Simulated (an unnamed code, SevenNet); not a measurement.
## Equilibrium volume per atom of LaI3 (Cmcm, No. 63; structure not from a measured cell) at several levels of theory

No measured value is used here.

```json
[
 {"level (code)": "SevenNet-0 (SevenNet)", "value (Å³/atom)": "___"},
 {"level (code)": "SevenNet-l3i5 (SevenNet)", "value (Å³/atom)": "45.28"},
 {"level (code)": "LDA (unnamed code)", "value (Å³/atom)": "36.10"},
 {"level (code)": "PBE (unnamed code)", "value (Å³/atom)": "45.28"},
 {"level (code)": "PBEsol (unnamed code)", "value (Å³/atom)": "38.45"},
 {"level (code)": "PBE-D3(BJ) (unnamed code)", "value (Å³/atom)": "38.03"},
 {"level (code)": "r²SCAN (unnamed code)", "value (Å³/atom)": "___"},
 {"level (code)": "r²SCAN-D4 (unnamed code)", "value (Å³/atom)": "39.99"},
 {"level (code)": "r²SCAN+rVV10 (unnamed code)", "value (Å³/atom)": "___"}
]
```

Question: Complete the blanks.

Answer: 
- SevenNet-0 (SevenNet), value (Å³/atom): 43.52
- r²SCAN (unnamed code), value (Å³/atom): 41.45
- r²SCAN+rVV10 (unnamed code), value (Å³/atom): 39.09

SevenNet-0, SevenNet-l3i5, LDA, PBE, PBEsol, PBE-D3(BJ), r²SCAN, r²SCAN-D4, r²SCAN+rVV10: the relaxation could not lower the start's symmetry, so the cell can be a saddle point above a distorted one. The unnamed code's density-functional and Hartree–Fock values are scalar-relativistic unless marked +SOC, with PAW data made under PBE.

Machine-learned potentials (SevenNet-0, SevenNet-l3i5) are trained on DFT data, which may include these solids.
